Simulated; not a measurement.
## Element substitutions in BAs

The parent structure is BAs in the zinc blende structure (space group F-43m, No. 216; a = 4.809 Å).

Each row replaces one element on all its sites; cell and atoms are relaxed.

All numbers come from PBE (PAW; 420 eV plane waves; scalar-relativistic without spin-orbit coupling).

Only one of these keeps a band gap. Which?
A) B → Be
B) As → P
C) B → Li
D) As → Ga

B, As → P. Computed: B → Li: zero; B → Be: zero; As → P: 1.25 eV; As → Ga: zero

No phonon test of stability was made. As relaxed here, LiAs, BeAs and GaB are hypothetical phases, not in the database extracts checked. All final runs are without spin polarisation. An odd electron count without spin: BeAs.
